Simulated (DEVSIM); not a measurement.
System: abrupt In0.49Ga0.51P n-p junction, at 250 K.

| layer (left to right) | material | thickness (μm) | Nd (cm⁻³) | Na (cm⁻³) | τn (s) | τp (s) |
|---|---|---|---|---|---|---|
| 1 | In0.49Ga0.51P | 22.0 | 8.7e16 | - | 2.8e-9 | 2.8e-9 |
| 2 | In0.49Ga0.51P | 2.70 | - | 3.4e16 | 2.8e-9 | 2.8e-9 |

Left contact: ohmic. Right contact: ohmic. Voltage is applied to the left contact. Recombination: SRH at mid-gap. Mobility is constant in doping.

Constants are typed, rounded textbook-type inputs, not results; the design itself was drawn at random and stands for no fabricated device. Values at 300 K; Nc and Nv go as T^1.5, mobilities as T to minus their exponent, the gap by Varshni's rule with the affinity fixed.

| parameter | In0.49Ga0.51P |
|---|---|
| gap (eV) | 1.89 |
| affinity (eV) | 4 |
| permittivity | 11.8 |
| Nc (cm⁻³) | 9e17 |
| Nv (cm⁻³) | 1.3e19 |
| μn (cm²/Vs) | 1500 |
| μp (cm²/Vs) | 80 |
| T exponent of μn | 1.66 |
| T exponent of μp | 2 |
| Varshni α (eV/K) | 0.0005 |
| Varshni β (K) | 250 |

Model (solved in DEVSIM): 1D drift-diffusion, Boltzmann statistics, complete ionisation; no tunnelling, impact ionisation, image-force lowering or self-heating.

Question: Tabulate band edges, carrier densities and field at -1.3 V on the left contact.

Answer: Energies count from the Fermi level of the right contact; mesh points crowd at the junctions.

```tsv
x (μm)	Ec (eV)	Ev (eV)	n (cm⁻³)	p (cm⁻³)	field (V/cm)
0.000	1.344	-0.565	8.7e16	< 1e2	≈ 0
0.03488	1.344	-0.565	8.7e16	< 1e2	≈ 0
0.1203	1.344	-0.565	8.7e16	< 1e2	≈ 0
0.3297	1.344	-0.565	8.7e16	< 1e2	≈ 0
1.129	1.344	-0.565	8.7e16	< 1e2	≈ 0
2.800	1.344	-0.565	8.7e16	< 1e2	≈ 0
6.894	1.344	-0.565	8.7e16	< 1e2	≈ 0
16.51	1.344	-0.565	8.7e16	59000	≈ 0
19.77	1.344	-0.565	8.7e16	2900000	≈ 0
21.11	1.344	-0.565	8.7e16	1.5e7	≈ 0
21.65	1.344	-0.565	8.7e16	2.8e7	≈ 0
21.91	1.345	-0.565	8.6e16	3.9e7	230
21.98	1.388	-0.522	1.2e16	3.0e8	26000
22.00	1.508	-0.401	4.3e13	8.2e10	52000
22.07	1.736	-0.173	1.1e9	3.2e15	18000
22.21	1.787	-0.122	9.9e7	3.4e16	49
22.53	1.787	-0.122	8.4e7	3.4e16	≈ 0
23.32	1.787	-0.122	5.2e7	3.4e16	≈ 0
24.28	1.787	-0.122	1.5e7	3.4e16	≈ 0
24.54	1.787	-0.122	5900000	3.4e16	≈ 0
24.65	1.787	-0.122	1900000	3.4e16	≈ 0
24.70	1.787	-0.122	< 1e2	3.4e16	≈ 0
```
